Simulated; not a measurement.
**(GaAs)n/(AlAs)m (11-20) superlattices, wurtzite type**

Atoms and period relaxed at a fixed in-plane lattice; gaps on the mesh and listed points. Materials are held in the type named, stable or not.

Level of theory: PBE (plane waves to 420 eV, PAW). Spin–orbit coupling is left out; PBE gaps are too small against experiment.

| n/m | in-plane lattice | period (Å) | PBE gap (eV) |
|---|---|---|---|
| 3/1 | GaAs | 8.10 | 0.55 |
| 4/2 | GaAs | 12.14 | 0.67 |
| 5/1 | GaAs | 12.15 | 0.43 |
| 6/2 | GaAs | 16.19 | (withheld) |
| 7/7 | GaAs | 28.31 | 0.74 |

### Question
Complete the blanks.

### Answer

- 6/2, PBE gap (eV): 0.53
